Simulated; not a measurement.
# Ge, response to strain

The parent structure is Ge in the diamond structure (space group Fd-3m, No. 227; a = 5.674 Å). Axes: x, y, z lie along the cube axes.

Strains are applied to the cell and any free atomic positions relax.

Level of theory: r2SCAN/PAW, no spin-orbit coupling.

Candidates:
(a) uniaxial strain ε_zz = −1.00 %
(b) uniaxial strain ε_zz = −2.00 %
(c) uniaxial strain ε_zz = −1.50 %
(d) uniaxial strain ε_zz = −3.00 %
(e) uniaxial strain ε_zz = −0.50 %

Notes on the quantities. energy relative to the base: free energy F.

Order them by energy relative to the base, highest first.

(d) uniaxial strain ε_zz = −3.00 % (+8.4 meV/atom), (b) uniaxial strain ε_zz = −2.00 % (+3.7 meV/atom), (c) uniaxial strain ε_zz = −1.50 % (+2.1 meV/atom), (a) uniaxial strain ε_zz = −1.00 % (+0.9 meV/atom), (e) uniaxial strain ε_zz = −0.50 % (+0.2 meV/atom)

Stability against distortions was not tested.
